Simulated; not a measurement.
Base system: Be in the hcp (Mg type) structure (space group P6_3/mmc, No. 194; a = 2.2627 Å, c = 3.5664 Å; relaxed with 0.1 eV smearing). Axes: x lies along a and z along c of the hexagonal cell.

All numbers come from DFT with PBE, PAW potentials and a 420 eV plane-wave cutoff, scalar-relativistic without spin-orbit coupling.

Strains are applied to the cell and any free atomic positions relax.

One change was made to it. Results:

The energy grows by 3.3 meV/atom; the shortest interatomic distance falls by 0.026 Å (2.211 Å → 2.185 Å).

**Question.** What was done to the base?
A. tensor shear ε_xz = +2.00 %
B. tensor shear ε_xz = +1.43 %
C. tensor shear ε_xz = +1.71 %
D. tensor shear ε_xz = +0.86 %

**Answer.** B, tensor shear ε_xz = +1.43 %. For comparison, the energy relative to the base in the other runs: tensor shear ε_xz = +0.86 % gives +1.2 meV/atom; tensor shear ε_xz = +2.00 % gives +6.5 meV/atom; tensor shear ε_xz = +1.71 % gives +4.8 meV/atom.

Stability against distortions was not tested.
